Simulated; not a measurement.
Electronic density of states of amorphous Si$_{20}$O$_{30}$C$_{10}$H$_{20}$, density 1.60 g/cm³, on a 2×2×2 Γ-centred mesh with a Gaussian width of 0.1 eV; energies count from the Fermi level, whose place inside the gap is arbitrary. Cell and mesh are small, so fine structure isn't converged. Computed with PBE, scalar-relativistic without spin-orbit coupling (plane waves to 420 eV, PAW). Sampling: a 2×2×2 Γ-centred mesh; Fermi-Dirac width 0.01 eV; collinear spin, started from moments on atoms (at the end a net moment of 0.0 μB, with unpaired spins of both signs, a broken-symmetry state; no other order was tried). In the spin-polarised cell the level spacing at the Fermi energy can part levels of unlike spin. At PBE the levels at both edges of the gap are localised (band-tail or defect states), and the nearest spread-out levels lie 2.9 eV apart at the zone centre. The small spacing at the Fermi energy lies between such localised levels, so it is a value of this cell.

The cell was made by melting and quenching with the CHGNet potential and then relaxed with DFT. O atoms were pushed apart under 1.9 Å during the dynamics, to hinder bonds among them. The hot cell started wider than the set density and was brought back towards it in steps. It is the lowest in DFT energy of 2 quenches. It is a model cell: composition and starting density were chosen by hand, and all elements were melted together. No dispersion term was used. Its density started from a set value of 1.60 and ended at 1.60 g/cm³. The quench (nominally 340 K/ps over its main leg) was far faster than any real one, so the model tends to hold more defects than a real film. A cell of this size samples the disorder only roughly. The volume was held where the preparation left it and the shape relaxed, at a PBE pressure of -1.6 GPa (tension). Stress components on the final sampling reach 1.6 GPa. On a 2×2×2 Γ-centred mesh force components of up to 0.21 eV/Å stay, since the relaxation ran on the zone centre alone.

```tsv
E - EF (eV)	states/(eV atom)
-12.00	0.00
-11.90	0.00
-11.80	0.04
-11.70	0.14
-11.60	0.17
-11.50	0.15
-11.40	0.19
-11.30	0.16
-11.20	0.16
-11.10	0.17
-11.00	0.17
-10.90	0.19
-10.80	0.22
-10.70	0.21
-10.60	0.12
-10.50	0.08
-10.40	0.11
-10.30	0.18
-10.20	0.18
-10.10	0.14
-10.00	0.13
-9.90	0.12
-9.80	0.15
-9.70	0.15
-9.60	0.18
-9.50	0.26
-9.40	0.21
-9.30	0.18
-9.20	0.21
-9.10	0.26
-9.00	0.27
-8.90	0.28
-8.80	0.26
-8.70	0.22
-8.60	0.23
-8.50	0.22
-8.40	0.27
-8.30	0.33
-8.20	0.32
-8.10	0.29
-8.00	0.31
-7.90	0.38
-7.80	0.34
-7.70	0.16
-7.60	0.12
-7.50	0.21
-7.40	0.32
-7.30	0.31
-7.20	0.28
-7.10	0.32
-7.00	0.36
-6.90	0.33
-6.80	0.35
-6.70	0.33
-6.60	0.35
-6.50	0.44
-6.40	0.50
-6.30	0.46
-6.20	0.47
-6.10	0.53
-6.00	0.53
-5.90	0.55
-5.80	0.58
-5.70	0.58
-5.60	0.62
-5.50	0.69
-5.40	0.58
-5.30	0.45
-5.20	0.39
-5.10	0.40
-5.00	0.44
-4.90	0.39
-4.80	0.45
-4.70	0.68
-4.60	0.77
-4.50	0.74
-4.40	0.68
-4.30	0.62
-4.20	0.57
-4.10	0.49
-4.00	0.48
-3.90	0.50
-3.80	0.37
-3.70	0.30
-3.60	0.34
-3.50	0.34
-3.40	0.25
-3.30	0.17
-3.20	0.19
-3.10	0.14
-3.00	0.07
-2.90	0.09
-2.80	0.09
-2.70	0.04
-2.60	0.02
-2.50	0.11
-2.40	0.21
-2.30	0.14
-2.20	0.04
-2.10	0.00
-2.00	0.03
-1.90	0.11
-1.80	0.10
-1.70	0.02
-1.60	0.00
-1.50	0.00
-1.40	0.01
-1.30	0.09
-1.20	0.12
-1.10	0.03
-1.00	0.01
-0.90	0.05
-0.80	0.05
-0.70	0.01
-0.60	0.01
-0.50	0.05
-0.40	0.12
-0.30	0.19
-0.20	0.16
-0.10	0.09
0.00	0.04
0.10	0.06
0.20	0.04
0.30	0.01
0.40	0.00
0.50	0.00
0.60	0.01
0.70	0.10
0.80	0.16
0.90	0.13
1.00	0.17
1.10	0.14
1.20	0.08
1.30	0.07
1.40	0.05
1.50	0.06
1.60	0.06
1.70	0.06
1.80	0.06
1.90	0.05
2.00	0.08
2.10	0.09
2.20	0.07
2.30	0.09
2.40	0.15
2.50	0.19
2.60	0.18
2.70	0.18
2.80	0.21
2.90	0.23
3.00	0.25
3.10	0.25
3.20	0.26
3.30	0.24
3.40	0.20
3.50	0.18
3.60	0.20
3.70	0.28
3.80	0.34
3.90	0.36
4.00	0.35
4.10	0.34
```

The level spacing at the Fermi energy on this mesh is 0.21 eV; the broadening fills part of it in the curve.
